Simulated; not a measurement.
Start of a relaxation of fluorographene on graphane (layers strained to one cell):

```
CELL_PARAMETERS angstrom
      2.53281     0.00000     0.00000
     -1.26641     2.19348     0.00000
      0.00000     0.00000    26.33500
ATOMIC_POSITIONS crystal
  C  0.33333 0.66667 0.38352
  C  0.66667 0.33333 0.40204
  H  0.33333 0.66667 0.34175
  H  0.66667 0.33333 0.44381
  C  0.66667 0.33333 0.59001
  C  0.33333 0.66667 0.60699
  F  0.66667 0.33333 0.53874
  F  0.33333 0.66667 0.65826
```

Method: PBE+D3(BJ) (plane waves to 420 eV, PAW). Spin–orbit coupling is left out. Its k-point mesh 15×15×1, Fermi–Dirac width 0.01 eV. A dipole correction is on.

Held fixed: the whole cell; free forces relaxed under 0.012 eV/Å.

### Question
What does it relax into, and how much energy is released?

### Answer
The energy falls by 0.103 eV, and the end has space group P3m1, which the start had and the run cannot lower; the largest move of an atom within the cell is 0.122 Å (F8).

```
CELL_PARAMETERS angstrom
      2.53281     0.00000     0.00000
     -1.26641     2.19348     0.00000
      0.00000     0.00000    26.33500
ATOMIC_POSITIONS crystal
  C  0.33333 0.66667 0.38120
  C  0.66667 0.33333 0.39861
  H  0.33333 0.66667 0.33910
  H  0.66667 0.33333 0.44068
  C  0.66667 0.33333 0.59198
  C  0.33333 0.66667 0.61080
  F  0.66667 0.33333 0.53987
  F  0.33333 0.66667 0.66289
```
